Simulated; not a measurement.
Consider PbO (space group P4/nmm, No. 129; a = 4.034 Å, c = 4.994 Å; layered, stacked along the Cartesian z axis). Axes: x, y, z lie along a, b, c of the conventional cell.

Calculations: PBE-D3(BJ), spin-orbit coupling left out.

For the base:

| Property | Value |
|---|---|
| Pressure | 0.01 GPa |

One thing is altered: tensor shear ε_xz = +1.67 % (engineering shear γ = 0.0334), atoms relaxed at fixed cell.

Question: Estimate the effect on the largest internal atomic displacement and pressure.

Answer: The largest internal atomic displacement is 0.031 Å; the pressure (mean of the normal stresses, compression positive) rises by 0.065 GPa to 0.07 GPa.

The cells carry an imposed strain or load. Whether these cells are dynamically stable was not tested. The D3 term's C6 switches between coordination references near this geometry, which can add small steps to energies.
